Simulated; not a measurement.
**CsPbBr3: biaxial strain +2.50 %, plane normal [111], relaxed out of plane**

Start from CsPbBr₃ in the cubic perovskite structure (space group Pm-3m, No. 221; a = 6.003 Å). Axes: x, y, z lie along the cube axes.

It is then changed as follows: biaxial strain +2.50 %, plane normal [111], relaxed out of plane (Cartesian); in-plane vectors clamped, the third vector and the atoms free.

All numbers come from an electronic-structure code, PBE, PAW, cutoff 420 eV, no spin-orbit coupling. Γ-centred 6×6×6 mesh, Fermi–Dirac width 0.05 eV.

The space group becomes R-3m (No. 166) (base: Pm-3m (No. 221)) and the energy grows by 3.3 meV/atom. The pressure (mean of the normal stresses, compression positive) goes from zero to -0.33 GPa and the band gap decreases by 0.04 eV to 1.74 eV. The gap character is direct at T and the electron mass is 0.19 mₑ out of plane, 0.27 mₑ in plane (at R). The valley order (the lowest conduction-band minima on the path, energy above the VBM, named in the base's zone) changes from R along ⟨111⟩ 1.78 eV to R along [111] 1.74 eV; M along [110] 2.27 eV and the out-of-plane strain amounts to -3.10 %. The ratio −ε⊥/ε∥ amounts to 1.24 and the mean in-plane stress (compression positive) is -0.5 GPa.

Final structure (turned so that z lies along the plane normal):

```yaml
crystal:
  lattice:
    - [8.70145, 0.00000, 0.00000]
    - [4.35072, 7.53567, 0.00000]
    - [4.35072, -2.51189, 3.35819]
  atoms:
    - { symbol: Cs, position: [0.00000, 0.00000, 0.00000] }
    - { symbol: Pb, position: [0.00000, 0.50000, 0.50000] }
    - { symbol: Br, position: [0.50000, 0.00000, 0.00000] }
    - { symbol: Br, position: [0.00000, 0.50000, 0.00000] }
    - { symbol: Br, position: [0.50000, 0.50000, 0.00000] }
```

Cost of the whole job for the changed cell (relaxation, final SCF and bands): about 80 core-seconds (a rough figure).

Spin-orbit coupling, missing from the scalar runs, can matter with Pb. Masses are band curvatures over ±0.01 Å⁻¹ around the edge. No phonon test of stability was made. Many cubic perovskites are stable only at high temperature; tilts and polar distortions were not tested. This is not the structure that CsPbBr3 has at room temperature and ambient pressure. Labels are those of the standard path for the cell's own space group.
